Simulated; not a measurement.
For NaNbO₃ (Pm-3m, No. 221, 5 atoms in the cell; start mp-3136; high-temperature phase), LDA (plane waves, PAW) gives:

lattice parameter a: 3.915 Å
cohesive energy: 7.01 eV/atom
band gap: 1.67 eV

What does r²SCAN+rVV10 (plane waves, PAW) give for the same quantities?


- lattice constant a: 3.941 Å (increases by 0.7 %)
- cohesive energy: 6.04 eV/atom (decreases by 0.97 eV/atom)
- band gap: 2.10 eV (grows by 0.43 eV)

Changes are worked out from the printed values. The cohesive energies refer to free atoms in different states: Nb has five unpaired electrons under LDA (as in the real atom's ground state) but three under r²SCAN+rVV10, so part of their change can come from the atom.

Unless a cell is named, each level is at its own relaxed cell (LDA 12.00, r²SCAN+rVV10 12.25 Å³/atom).

Levels without +SOC have no spin–orbit coupling; where heavier elements are present it shifts gaps, mostly down, and can invert bands. Density-functional gaps are differences of (generalised) Kohn–Sham levels.

Caveats: the relaxation could not lower the start's symmetry, so the cell can be a saddle point above a distorted one (LDA, r²SCAN+rVV10). The program's density-functional and Hartree–Fock values are scalar-relativistic unless marked +SOC, with PAW data made under PBE.

A start named mp-… is a Materials Project structure, which need not be a measured phase.
